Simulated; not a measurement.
Pt on the (100) surface of silicon (2x1 dimers with OH on every atom; a constructed slab, bottom: dihydride, held), one in a cell of 60 Å², energies for each. Energies are against an atom of fcc Pt, without zero-point or thermal terms; each row is named by its start (#2, #3: further inequivalent places of a kind). No converged result for: hollow H-H-O-O over Si at depth 4.9 Å; 3 more starts.

Method: PBE (plane waves to 420 eV, PAW).

Model: slab of 49 atoms with the Pt, 12.6 Å thick at the start with caps and adatoms under the adsorbate (thin: gaps and levels are the slab's own), 3x3x1 mesh, Fermi-Dirac 0.01 eV, dipole correction, 24 atoms held, the rest relaxed; each run with such symmetry as its start has (in all three rows a mirror plane, which Pt can't leave, so a lower place off it isn't ruled out); spin-polarised, no spin-orbit, no U, no dispersion correction.

A negative adsorption energy means that the adsorbate is more stable on the surface than in its reference. Starts that drift may end in the same place. Heights count from the host atoms within 0.3 Å of the top one.

```json
[
 {"starting site": "top H", "E_ads (eV)": "4.32", "height (Å)": "0.94", "nearest host atom (Å)": "O 1.99", "bonded to": "O", "change of the vacuum step (eV)": "0.41", "lateral drift (Å)": "1.8", "moment (μB)": "0.0"},
 {"starting site": "top H #2", "E_ads (eV)": "4.32", "height (Å)": "0.94", "nearest host atom (Å)": "O 1.99", "bonded to": "O", "change of the vacuum step (eV)": "0.42", "lateral drift (Å)": "1.8", "moment (μB)": "0.0"},
 {"starting site": "top O", "E_ads (eV)": "4.32", "height (Å)": "0.94", "nearest host atom (Å)": "O 1.99", "bonded to": "O", "change of the vacuum step (eV)": "0.42", "lateral drift (Å)": "0.9", "moment (μB)": "0.0"}
]
```
